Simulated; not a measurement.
# ZrN: point defects

The reference is an 8-atom supercell of ZrN in the rock salt structure (space group Fm-3m, No. 225; a = 4.586 Å) at its relaxed geometry.

One neutral defect a cell, atoms relaxed at fixed cell.

The values are results of r2SCAN, scalar-relativistic without spin-orbit coupling, earlier PAW set, not measurements.

| variant | largest displacement of a host atom from its site in the perfect cell | pressure |
|---|---|---|
| perfect supercell | – | 0.0 GPa |
| N interstitial (started 1.99 Å from the nearest host atom), symmetric start | 0.26 Å | 33.6 GPa |
| H interstitial (started 1.99 Å from the nearest host atom) | 0.14 Å | 7.3 GPa |
| Li interstitial (started 1.79 Å from the nearest host atom) | ___ | 19.0 GPa |
| N vacancy | ___ | 0.0 GPa |
| Zr interstitial (started 1.79 Å from the nearest host atom) | 0.34 Å | 82.2 GPa |

Some entries are withheld; estimate them.


- Li interstitial (started 1.79 Å from the nearest host atom), largest displacement of a host atom from its site in the perfect cell: 0.20 Å
- N vacancy, largest displacement of a host atom from its site in the perfect cell: 0.00 Å

The cell is small, so the values are those of an ordered compound at a high defect concentration; dilute-limit values will differ. Defects with a symmetric start kept the site's symmetry and may sit on a saddle; the others started slightly shaken. The final runs are not spin-polarised. An odd electron count without spin: Zr4N5, ZrN, Zr4HN4, LiZr4N4 and Zr4N3.
